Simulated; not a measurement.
# Response to strain in CdCu2GeSe4

Start from CdCu2GeSe4 (space group I-42m, No. 121).

```xyz
8
Lattice="-2.8651 2.8651 5.5121 2.8651 -2.8651 5.5121 2.8651 2.8651 -5.5121" Properties=species:S:1:pos:R:3 pbc="T T T"
Ge     0.0000     0.0000     5.5121
Cu     2.8651     0.0000     2.7560
Cu     0.0000     2.8651     2.7560
Se     1.5310     1.5310     1.5104
Se    -1.3341     1.3341     4.0016
Se     1.3341     1.3341     7.0225
Se     1.3341    -1.3341     4.0016
Cd     0.0000     0.0000     0.0000
```

Strains are applied to the cell and any free atomic positions relax.

Computed with Kohn–Sham DFT with the PBEsol functional, run with PAW and 420 eV plane waves, no SOC.

Notes on the quantities. energy relative to the base: free energy F; pressure: mean of the normal stresses, compression positive.

```csv
change,energy relative to the base,volume per atom,pressure
base,0 meV/atom,22.62 Å³,0.0 GPa
isotropic strain +0.75 %,+2.3 meV/atom,23.14 Å³,___
isotropic strain +1.50 %,+9.0 meV/atom,23.66 Å³,-2.7 GPa
isotropic strain +2.25 %,+20 meV/atom,24.19 Å³,___
isotropic strain +3.00 %,___,24.72 Å³,-4.7 GPa
```

Question: Complete the table.

Answer: 
- isotropic strain +0.75 %, pressure: -1.4 GPa
- isotropic strain +2.25 %, pressure: -3.8 GPa
- isotropic strain +3.00 %, energy relative to the base: +34 meV/atom

The k-mesh is 8×8×8, Gamma-centred, with 0.05 eV Fermi–Dirac smearing. No phonon test of stability was made. All final runs are without spin polarisation.
